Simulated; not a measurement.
The parent structure is K2MgH4 (space group I4/mmm, No. 139; a = 4.011 Å, c = 13.537 Å).

Level of theory: r2SCAN, PAW, cutoff 500 eV, no spin-orbit coupling, earlier PAW set.

One change was made to it. Results:

| quantity | base | after |
|---|---|---|
| density | 1.62 g/cm³ | 1.77 g/cm³ |
| band gap | 4.04 eV | 3.35 eV |

Which change produced these results?
(A) Mg → Sr
(B) Mg → Lu
(C) H → Ag

A, Mg → Sr. For comparison, the band gap in the other runs: H → Ag gives zero; Mg → Lu gives zero.

Whether these cells are dynamically stable was not tested. As relaxed here, K2SrH4, K2MgAg4 and K2LuH4 are hypothetical phases, not in the database extracts checked. All final runs are without spin polarisation. An odd electron count without spin: K2LuH4.
